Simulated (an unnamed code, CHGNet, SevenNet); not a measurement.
C axis length of AlB2-type YB2 at several levels of theory

No measured value is used here.

```
level (code)         value (Å)
-------------------  ---------
CHGNet 0.3.0             3.880
SevenNet-0               3.875
SevenNet-l3i5            3.873
LDA (unnamed code)             3.802
PBE (unnamed code)             3.858
PBEsol (unnamed code)          3.824
PBE-D3(BJ) (unnamed code)      3.829
PBE-D4 (unnamed code)          3.815
```

The unnamed code's density-functional and Hartree–Fock values are scalar-relativistic unless marked +SOC, with PAW data made under PBE.

Machine-learned potentials (CHGNet 0.3.0, SevenNet-0, SevenNet-l3i5) are trained on DFT data: a solid inside that data is no test of them.

The unnamed code is a quantum-chemistry and plane-wave program.
